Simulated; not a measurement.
F on the 1x1 (111) surface of ScAl3 (cut with top plane 3 Al + Sc), one in a 1x1 cell, energies for each (29.2 Å²). Energies are against ½ F2(g), without zero-point or thermal terms; each row is named by its start.

Host crystal: ScAl3, a metal or without a clear band gap (PBE).

Method: PBE (plane waves to 420 eV, PAW).

Slab: 17 atoms, 7.4 Å thick at the start under the adsorbate (thin: gaps and levels are the slab's own); k 6x6x1, smearing 0.1 eV, dipole-corrected; 8 atoms held, the rest relaxed; each run with such symmetry as its start has; no spin, no spin-orbit, no U, no dispersion correction.

A negative adsorption energy means that the adsorbate is more stable on the surface than in its reference. Starts that drift may end in the same place. Heights count from the host atoms within 0.3 Å of the top one.

```
starting site                           E_ads (eV)  height (Å)  nearest host atom (Å)  bonded to  Δ work function (eV)  lateral drift (Å)
--------------------------------------  ----------  ----------  ---------------------  ---------  --------------------  -----------------
top Al                                       -3.70        1.87                Al 1.72         Al                  1.06                0.3
top Sc                                       -3.89        1.84                Sc 1.84         Sc                  1.70                0.0
hollow Al-Al-Sc over Al at depth 4.9 Å       -4.18        1.21                Al 2.08  2 Al + Sc                 -0.15                0.1
hollow Al-Al-Sc over Al at depth 2.5 Å       -3.97        1.26                Al 2.12  2 Al + Sc                 -0.13                0.1
bridge Al-Al (span 2.9 Å)                    -4.18        1.20                Al 2.08  2 Al + Sc                 -0.15                0.7
```
